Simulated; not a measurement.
BAs (F-43m) under biaxial stress in (001) (compression positive): hole conductivity mass by PBE with spin-orbit coupling, rigid bands (plane waves, PAW). The unloaded cell, whose axes the loads refer to:

AsB is taken in the cubic space group F-43m (No. 216), the zinc blende structure, Pearson symbol cF8. Lattice parameters: a = 4.768 Å, b = 4.768 Å, c = 4.768 Å, α = 90.00°, β = 90.00°, γ = 90.00°. B on 4a has 4 As at 2.065 Å (tetrahedral). As on 4d has 4 B at 2.065 Å (tetrahedral). (Neighbours: up to the widest gap in distance over summed covalent radii, below 1.35, at either atom.)
(The calculation used a cell of 2 atoms; values per cell refer to that cell.)

```
biaxial stress in (001) (compression positive) (GPa)  volume per atom (Å³)  hole conductivity mass (mₑ)
----------------------------------------------------  --------------------  ---------------------------
-6.4                                                                 13.99                        0.276
-3.2                                                                 13.76                        0.320
0                                                                    13.55                        0.348
9.6                                                                  12.99                            ?
```

Problem. Fit a straight line to ln(hole conductivity mass) against the load over the rows given, and predict the row at 9.6 GPa.

Solution. The means are x̄ = -3.200 GPa and ȳ = -1.1608; Σ(x − x̄)(y − ȳ) = 0.7418 and Σ(x − x̄)² = 20.48, so the slope is 3.62 % per GPa, and the rows given lie within 2.1 % of the line. At 9.6 GPa the line gives 0.498 mₑ; the calculation gives 0.294 mₑ, 69 % from it, so the trend bends or changes character over this range.

Masses are for dilute carriers at 300 K, harmonic means over directions unless an axis is named. Stresses and pressures are the targets of the relaxation. The structure type is held at every load. Geometry: cell and atoms relaxed with PBEsol.
